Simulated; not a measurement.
The complex Ru vacancy + Rh on the Ru site in hcp Ru (the Ru site; Ru 2.72 Å away) and its isolated parts, neutral cells.

Calculation: PBE, PAW (plane waves to 420 eV). Cell and caveats: 48-site cell; 4×4×4 shifted k-points; energies good to tenths of an eV; the relaxation kept the symmetry of the starting site; flagged in the runs: for some of the defects a host that isn't quite at rest in this cell.

```csv
defect,charge,"E_f, elements as references (eV)"
Ru vacancy,0,2.78
Rh on the Ru site,0,-0.03
Ru vacancy + Rh on the Ru site [started at the Ru site; Ru 2.72 Å away],0,2.65
```

Binding energy, the parts less the complex: 2.78 + -0.03 − (2.65) = 0.10 eV, within the error of this cell, so no clear binding.
